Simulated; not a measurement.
Antifluorite Na2O was calculated with RPBE (PAW).

Settings: plane-wave cutoff 520 eV, 10×10×10 k mesh, Fermi–Dirac smearing 0.01 eV, scalar-relativistic PAW data made under PBE.

A third-order Birch–Murnaghan fit to the energies gives V0 = 15.385 Å³/atom, B0 = 39.9 GPa, B′ = 4.2.

| V (Å³/atom) | P (GPa) |
|---|---|
| 14.471 | 2.785 |
| 14.779 | … |
| 15.087 | … |
| 15.395 | -0.026 |
| 15.703 | … |
| 16.011 | -1.463 |
| 16.319 | … |

### Question
Estimate the withheld pressures from this fit; the answers are the runs' own values.

### Answer

- 14.779, P (GPa): 1.747
- 15.087, P (GPa): 0.814
- 15.703, P (GPa): -0.782
- 16.319, P (GPa): -2.077

The formula P = (3/2) B0 (x^(7/3) − x^(5/3)) [1 + (3/4)(B′ − 4)(x^(2/3) − 1)] with x = V0/V meets the computed pressures within 0.01 GPa when these rounded values are put in.

Measured, for comparison: equilibrium volume per atom 14.25 Å³/atom (room temperature, not corrected to a static lattice; as tabulated in Shukla et al. (1998), arXiv:cond-mat/9803380). Computed (rounded) less measured: equilibrium volume per atom +8.0 %.

The computed numbers hold no vibrational or temperature effects.

It cost about 25 core-seconds (a rough figure) of CPU time.
